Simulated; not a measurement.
Start from BP in the zinc blende structure (space group F-43m, No. 216; a = 4.5202 Å).

Modification: every B is replaced by N, then cell and atoms are relaxed.

Levels (PAW, earlier PAW set): PBEsol (420 eV, scalar-relativistic without spin-orbit coupling); r2SCAN (500 eV, no spin-orbit coupling).

The geometry is relaxed with PBEsol.

```
Item              Result
---------------  -------
PBEsol pressure  0.0 GPa
```

Problem. How does going to r2SCAN change the pressure?

Solution. The pressure goes from zero to 3.5 GPa.

Single points use the geometry relaxed with PBEsol. Their cutoffs differ, which shifts pressures a little. No phonon test of stability was made. As relaxed here, PN is a hypothetical phase, not in the database extracts checked. The final runs are not spin-polarised.
